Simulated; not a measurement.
Take Zr in the hcp (Mg type) structure (space group P6_3/mmc, No. 194; relaxed with 0.1 eV smearing) as the base.

```xyz
2
Lattice="3.1825 0.0000 0.0000 -1.5912 2.7561 0.0000 0.0000 0.0000 5.1235" Properties=species:S:1:pos:R:3 pbc="T T T"
Zr     1.5912     0.9187     3.8426
Zr     0.0000     1.8374     1.2809
```

Cartesian axes are those of the cell as printed.

Method: DFT with PBEsol, PAW potentials and a 420 eV plane-wave cutoff, scalar-relativistic without spin-orbit coupling.

Strains are applied to the cell and any free atomic positions relax.

One change was made to it. Results:

```tsv
quantity	base	after
shortest interatomic distance	3.153 Å	3.138 Å
pressure (mean of the normal stresses, compression positive)	0.0 GPa	0.0 GPa
band gap	zero	zero
```

**Question.** What was done to the base?
(A) tensor shear ε_xz = +1.71 %
(B) tensor shear ε_xz = +0.57 %
(C) tensor shear ε_xz = +2.00 %
(D) tensor shear ε_xz = +1.14 %
(E) tensor shear ε_xz = +1.43 %

**Answer.** B, tensor shear ε_xz = +0.57 %. For comparison, the shortest interatomic distance in the other runs: tensor shear ε_xz = +2.00 % gives 3.103 Å; tensor shear ε_xz = +1.71 % gives 3.110 Å; tensor shear ε_xz = +1.43 % gives 3.116 Å; tensor shear ε_xz = +1.14 % gives 3.123 Å.

Stability against distortions was not tested. All final runs are without spin polarisation.
